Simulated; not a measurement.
Co on the 1x1 (110) surface of 3C silicon carbide (cut with top plane C + Si), one in a 2x2 cell, energies for each (54.3 Å²). Energies are against an atom of hcp Co, ferromagnetic, without zero-point or thermal terms; each row is named by its start.

Host crystal: 3C silicon carbide, with a band gap (PBE, scalar-relativistic without spin-orbit coupling).

Level of theory: PBE (plane waves to 420 eV, PAW).

Model: 49-atom slab, 7.7 Å thick at the start under the adsorbate (thin: gaps and levels are the slab's own), 3x3x1 mesh, Fermi-Dirac 0.01 eV, dipole correction, 24 atoms held, the rest relaxed; each run with such symmetry as its start has; spin-polarised, no spin-orbit, no U, no dispersion correction.

A negative adsorption energy means that the adsorbate is more stable on the surface than in its reference. Starts that drift may end in the same place. Heights count from the host atoms within 0.3 Å of the top one. Moments of ungapped slabs depend on the mesh.

```csv
starting site,E_ads (eV),height (Å),nearest host atom (Å),bonded to,change of the vacuum step (eV),lateral drift (Å),moment (μB)
top C,1.05,0.87,C 2.09,2 C + 3 Si,-0.47,2.2,1.0
top Si,1.35,1.00,C 2.08,2 C + 2 Si,-0.88,2.0,1.4
over Si at depth 1.5 Å,1.05,0.86,C 2.09,2 C + 3 Si,-0.47,1.0,1.0
over C at depth 1.5 Å,1.28,0.77,C 2.09,2 C + 4 Si,-0.79,0.9,2.1
hollow beside Si,1.28,0.77,C 2.09,2 C + 4 Si,-0.79,1.3,2.1
hollow C-C-Si-Si,1.28,0.78,C 2.09,2 C + 4 Si,-0.80,0.1,2.1
bridge C-Si (span 3.9 Å),1.35,1.00,C 2.08,2 C + 2 Si,-0.88,1.0,1.4
```
